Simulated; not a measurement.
This concerns the energy of the reaction as written. Reaction: 2 cell B → cell A. Negative: the products are lower in energy.

Cell A: a slab of composition Bi8, 8 atoms, rectangular cell of 4.55 × 4.85 Å (22.1 Å²), symmetry Pbcm, 9.2 Å thick under 16 Å of vacuum, in-plane vectors held at the given values, so it may be strained; planes from bottom to top: Bi2 × 4; a model cell; spin state with PBE: run without spin, k-point mesh 10×10×1.
```yaml
crystal:
  lattice:
    - [4.55000, 0.00000, 0.00000]
    - [0.00000, 4.85000, 0.00000]
    - [0.00000, 0.00000, 25.37400]
  atoms:
    - { symbol: Bi, position: [0.00000, 0.03253, 0.43701] }
    - { symbol: Bi, position: [0.50000, 0.46747, 0.43701] }
    - { symbol: Bi, position: [0.50000, 0.53401, 0.31827] }
    - { symbol: Bi, position: [0.00000, 0.96599, 0.31827] }
    - { symbol: Bi, position: [0.50000, 0.03401, 0.68173] }
    - { symbol: Bi, position: [0.00000, 0.46599, 0.68173] }
    - { symbol: Bi, position: [0.00000, 0.53253, 0.56299] }
    - { symbol: Bi, position: [0.50000, 0.96747, 0.56299] }
```

Cell B: a slab of Bi (R-3m) cut along (0001), 4 atoms, hexagonal cell of 4.53 Å (17.8 Å²), symmetry P-3m1, 5.7 Å thick under 16 Å of vacuum, in-plane vectors held at the crystal's; planes from bottom to top: Bi × 4; all atoms within 0.5 Å of the crystal's sites, so no reconstruction; spin state with PBE: run without spin, k-point mesh 12×12×1.
```
CELL_PARAMETERS angstrom
      4.53207     0.00000     0.00000
     -2.26603     3.92488     0.00000
      0.00000     0.00000    21.45939
ATOMIC_POSITIONS crystal
  Bi 0.66667 0.33333 0.36823
  Bi 0.00000 0.00000 0.44411
  Bi 0.33333 0.66667 0.55589
  Bi 0.66667 0.33333 0.63177
```

Plane-wave PAW calculations with the program, its default PAW set, cutoff 420 eV, 500 eV for r2SCAN. The structures are at rest with PBE+D3(BJ), within the held lattices; other levels are single points on them. Neutral cells; Fermi-Dirac smearing of at most 0.10 eV in the solids, energies taken to zero width. The lattices are those relaxed with PBE+D3(BJ) or held as stated, so at other levels the solids can be strained, which adds to the spread. A dispersion term (D3(BJ), or D4 for r2SCAN) was computed beside these levels and is taken off wherever the name lacks it. Nuclei at rest; no vibrational terms. No structure search was made; lower ones may exist. The runs are scalar-relativistic, without spin-orbit coupling. Values are for these cell sizes. The cells' k-point meshes differ in density, so the last digit is unsettled. Cell A has symmetry Pbcm and got no random move, so less symmetric positions, which may lie lower, weren't tried.

Levels: PBE, PBE+D3(BJ), PBEsol, RPBE, r2SCAN, r2SCAN+D4.

At which levels does the right-hand side lie lower?

too close to call: PBE (0.10), r2SCAN (0.10), r2SCAN+D4 (-0.10); downhill: PBE+D3(BJ) (-0.43), PBEsol (-0.26); uphill: RPBE (0.39) (values in eV; within 0.10 eV of zero counts as too close to call). The levels span 0.82 eV, from PBE+D3(BJ) (-0.43) to RPBE (0.39). They disagree on the sign.
